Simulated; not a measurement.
# What Li interstitial (started 2.24 Å from the nearest host atom) does to HgS

Take a 12-atom supercell of HgS (space group P3_221, No. 154; a = 4.139 Å, c = 9.408 Å; made of chains) at its relaxed geometry as the base.

Perturbation: a neutral Li interstitial (started 2.24 Å from the nearest host atom), atoms relaxed at fixed cell, starting from a slightly rattled geometry.

All numbers come from PBEsol, scalar-relativistic without spin-orbit coupling. Settings: 4×6×3 k-points, 0.01 eV Fermi–Dirac smearing.

```json
{
  "final_site_of_the_added_atom": "4 S at 2.49–2.65 Å, and 3 Hg close behind at 2.67–2.81 Å"
}
```

Cost of the whole job for the changed cell (relaxation, final SCF and bands): very roughly 40 core-minutes.

In so small a cell the defect repeats every few ångströms: this is an ordered compound, not a dilute defect. Seeded moments were not kept for Li interstitial (started 2.24 Å from the nearest host atom). No dispersion term is included in the PBEsol runs. The defect cell is spin-polarised and ends with 0.0 μB.
